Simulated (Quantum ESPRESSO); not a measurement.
A user runs Quantum ESPRESSO on Ga2O3 (C2/m, 10 atoms in the cell) and asks whether the run is sound. The aim is a self-consistent single point with DFT, PBE, plane waves, PseudoDojo standard norm-conserving (PBE) pseudopotentials.

The input file:

```fortran
&CONTROL
   calculation = 'scf',
   outdir = './tmp',
   pseudo_dir = './',
   verbosity = 'high',
   tprnfor = .true.,
   tstress = .true.,
/
&SYSTEM
   ibrav = 0,
   nat = 10,
   ntyp = 2,
   ecutwfc = 85,
   occupations = 'fixed',
   nbnd = 48,
/
&ELECTRONS
   conv_thr = 1.0e-11,
/
ATOMIC_SPECIES
Ga    69.7230  Ga.upf
O     15.9990  O.upf
CELL_PARAMETERS {angstrom}
   5.998396000    -1.488586000     0.000000000
   5.998396000     1.488586000     0.000000000
  -1.352154000     0.000000000     5.519827000
ATOMIC_POSITIONS {crystal}
Ga    0.340000000    0.340000000    0.690000000
Ga    0.660000000    0.660000000    0.310000000
Ga    0.910000000    0.910000000    0.210000000
Ga    0.090000000    0.090000000    0.790000000
O     0.500000000    0.500000000    0.740000000
O     0.500000000    0.500000000    0.260000000
O     0.830000000    0.830000000    0.440000000
O     0.170000000    0.170000000    0.560000000
O     0.160000000    0.160000000    0.110000000
O     0.840000000    0.840000000    0.890000000
K_POINTS {automatic}
5 5 3  1 1 1
```

Log, with long lists cut:

```
     Message from routine setup:
     using ibrav=0 with symmetry is DISCOURAGED, use correct ibrav instead
     G-vector sticks info
     --------------------
     sticks:   dense  smooth     PW     G-vecs:    dense   smooth      PW
   [... lines left out ...]
         3        Ga     tau(   3) = (  0.9100000  0.9100000  0.2100000  )
         4        Ga     tau(   4) = (  0.0900000  0.0900000  0.7900000  )
         5        O      tau(   5) = (  0.5000000  0.5000000  0.7400000  )
         6        O      tau(   6) = (  0.5000000  0.5000000  0.2600000  )
         7        O      tau(   7) = (  0.8300000  0.8300000  0.4400000  )
         8        O      tau(   8) = (  0.1700000  0.1700000  0.5600000  )
         9        O      tau(   9) = (  0.1600000  0.1600000  0.1100000  )
        10        O      tau(  10) = (  0.8400000  0.8400000  0.8900000  )

     number of k points=    24
                       cart. coord. in units 2pi/alat
        k(    1) = (   0.1030333   0.0000000   0.2118498), wk =   0.0533333
        k(    2) = (   0.1030333   0.0000000  -0.5345919), wk =   0.0533333
        k(    3) = (   0.1030333   0.0000000  -0.1613711), wk =   0.0533333
   [... 21 lines left out ...]

     Dense  grid:    70499 G-vectors     FFT dimensions: (  72,  72,  64)

     Initial potential from superposition of free atoms

     starting charge      87.9893, renormalised to      88.0000
     Self-consistent Calculation

     iteration #  1     ecut=    85.00 Ry     beta= 0.70

---- Real-time Memory Report at c_bands before calling an iterative solver
           268 MiB given to the printing process from OS
           229 MiB allocation reported by mallinfo(arena+hblkhd)
------------------

     total energy              =    -809.51539276 Ry
     estimated scf accuracy    <       2.32768689 Ry

     iteration #  2     ecut=    85.00 Ry     beta= 0.70

---- Real-time Memory Report at c_bands before calling an iterative solver
   [... lines left out ...]

---- Real-time Memory Report at c_bands before calling an iterative solver
           323 MiB given to the printing process from OS
           268 MiB allocation reported by mallinfo(arena+hblkhd)
------------------

     total energy              =    -810.55052643 Ry
     estimated scf accuracy    <          6.8E-11 Ry

     iteration # 14     ecut=    85.00 Ry     beta= 0.70

---- Real-time Memory Report at c_bands before calling an iterative solver
           323 MiB given to the printing process from OS
           268 MiB allocation reported by mallinfo(arena+hblkhd)
------------------
     End of self-consistent calculation

     highest occupied, lowest unoccupied level (ev):     9.9716   13.3638

!    total energy              =    -810.55052643 Ry
     estimated scf accuracy    <          1.2E-12 Ry

     convergence has been achieved in  14 iterations

     Forces acting on atoms (cartesian axes, Ry/au):

     atom    1 type  1   force =     0.00091976    0.00000000   -0.02403652
     atom    2 type  1   force =    -0.00091976    0.00000000    0.02403652
     atom    3 type  1   force =     0.03102956    0.00000000   -0.01190014
     atom    4 type  1   force =    -0.03102956    0.00000000    0.01190014
     atom    5 type  2   force =     0.02568980    0.00000000    0.00562201
   [... lines left out ...]

     Total force =     0.112788     Total SCF correction =     0.000009

          total   stress  (Ry/bohr**3)                   (kbar)     P=      242.12
   0.00157968   0.00000000  -0.00017483          232.38        0.00      -25.72
   0.00000000   0.00168715   0.00000000            0.00      248.19        0.00
  -0.00017483   0.00000000   0.00167092          -25.72        0.00      245.80

   JOB DONE.
```

Q: Is anything amiss in this input, and did it matter?

A: The run is not sound. The fault is the precision of the structure: the positions are typed to 2 decimals. Here the rounding keeps the C2/m symmetry and the 24 k-points, but it moves the atoms, and that changes the energy, forces, stress and gap. To fix it, type the positions with all their decimals. The run converged in 14 iterations without an error; against the sound input the free energy rises by 16.1 meV/atom, the pressure goes from 23.56 to 24.21 GPa, the largest force goes from 0.560 to 1.282 eV/Å and the gap on the mesh goes from 3.484 to 3.392 eV.

An input that runs soundly differs in these lines (not the only fix; some lines may just follow from the change or write a value another way):
```diff
-Ga    0.340000000    0.340000000    0.690000000
-Ga    0.660000000    0.660000000    0.310000000
-Ga    0.910000000    0.910000000    0.210000000
-Ga    0.090000000    0.090000000    0.790000000
-O     0.500000000    0.500000000    0.740000000
-O     0.500000000    0.500000000    0.260000000
-O     0.830000000    0.830000000    0.440000000
-O     0.170000000    0.170000000    0.560000000
-O     0.160000000    0.160000000    0.110000000
-O     0.840000000    0.840000000    0.890000000
+Ga    0.341160000    0.341160000    0.685270000
+Ga    0.658840000    0.658840000    0.314730000
+Ga    0.909530000    0.909530000    0.205210000
+Ga    0.090470000    0.090470000    0.794790000
+O     0.503530000    0.503530000    0.743340000
+O     0.496470000    0.496470000    0.256660000
+O     0.826630000    0.826630000    0.436770000
+O     0.173370000    0.173370000    0.563230000
+O     0.164500000    0.164500000    0.109150000
+O     0.835500000    0.835500000    0.890850000
```

With that input, the run converged in 15 iterations: free energy E − TS -11028.2630 eV; top of the valence band (on the code's own zero) 9.92 eV; gap on the k-point mesh 3.48 eV; pressure 23.56 GPa; largest force (vector length) 0.560 eV/Å (DFT, PBE, plane waves, PseudoDojo standard norm-conserving (PBE) pseudopotentials).

On the sound input: the starting cell comes from a database of computed structures (which also holds hypothetical and non-ambient phases and stackings), without a prior relaxation at this level. Its lattice was rescaled by a random factor within 2.5 % of one. With a pressure of about 24 GPa the cell is away from its equilibrium volume at this level. The shifted mesh does not hold Γ, so a gap read on it misses any band edge there.
